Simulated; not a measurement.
The reference is Te (space group P3_121, No. 152; a = 4.521 Å, c = 5.955 Å; made of chains). Axes: x lies along a and z along c of the hexagonal cell.

The values are results of PBE/PAW, scalar-relativistic without spin-orbit coupling, earlier PAW set, not measurements.

Base values:

| Quantity | Value |
|---|---|
| Electron mass | 0.046, 0.046, 0.065 mₑ (at H) |
| Shortest interatomic distance | 2.889 Å |

The change: tensile biaxial strain of 3.71 % in the plane normal to [001], as in epitaxy on a mismatched substrate; the out-of-plane cell vector and the atoms relax.

What does the calculation give for the out-of-plane strain, electron mass and shortest interatomic distance after the change?

The out-of-plane strain comes out as -2.08 %; the electron mass (principal values) goes from 0.046, 0.046, 0.065 mₑ (at H) to 0.087, 0.10, 0.10 mₑ (at H); the shortest interatomic distance decreases by 0.0267 Å to 2.863 Å.

With Te present, leaving out spin-orbit coupling can change the band edges. The levels and masses belong to the bands next to the band gap. Masses are band curvatures over ±0.01 Å⁻¹ around the edge. Whether these cells are dynamically stable was not tested. No dispersion term is included, though the crystal is made of layers, chains or molecules, so its spacings can come out too wide.
